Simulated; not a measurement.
Base system: VO2 in the rutile structure (space group P4_2/mnm, No. 136; a = 4.540 Å, c = 2.830 Å; ferromagnetic).

Level of theory: r2SCAN/PAW, no SOC.

For the base:

- Volume per atom: 9.72 Å³
- c/a ratio: 0.623

Now apply this change: cell and atoms relaxed at a pressure of 75 GPa.

Q: Estimate the effect on the volume per atom.

A: The volume per atom drops by 1.696 Å³ to 8.03 Å³.

Q: Estimate the effect on the c/a ratio.

A: The c/a ratio grows by 0.003, from 0.623 to 0.626.

Other magnetic orders, which the real material may have, were not ruled out. Load acts through the strain it causes; cell and atoms are relaxed under it. Stability against distortions was not tested. Competing high-pressure phases were not computed. No Hubbard U is applied, and correlation can decide whether such a compound is a metal.
